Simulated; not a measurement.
Start from Mg₂Ge in the anti-fluorite structure (space group Fm-3m, No. 225; a = 6.421 Å). Axes: x, y, z lie along the cube axes.

Structures relaxed with PBE/PAW, spin-orbit coupling left out.

Base:

Simulated powder pattern, Cu Kα1, λ = 1.54056 Å (kinematic, ideal powder, no thermal factors, no anomalous dispersion; the 8 strongest lines at most, above 2 %, up to 2θ = 90°):

```
2θ (°)  I/Imax (%)    hkl
------  ----------  -----
23.98           89  (111)
39.67          100  (220)
46.89           44  (311)
57.35           17  (400)
63.05           18  (331)
71.98           32  (422)
77.12           13  (333)
85.47          9.9  (440)
```

Now apply this change: compressive biaxial strain of 1.67 % in the plane normal to [111], as in epitaxy on a mismatched substrate; the out-of-plane cell vector and the atoms relax.

Question: How do the reflections move or split?

Answer: 
Simulated powder pattern, Cu Kα1, λ = 1.54056 Å (kinematic, ideal powder, no thermal factors, no anomalous dispersion; the 8 strongest lines at most, above 2 %, up to 2θ = 90°):

```tsv
2θ (°)	I/Imax (%)	hkl
23.80	34	(111)
24.33	100	(1 1 -1)
39.70	77	(220)
40.37	73	(2 0 -2)
46.82	17	(311)
47.41	32	(3 1 -1)
57.91	25	(400)
72.95	24	(4 2 -2)
```

The indices refer to the base's conventional cell; one index is shown for lines that coincide. The space group is now R-3m (No. 166).

Stability against distortions was not tested.
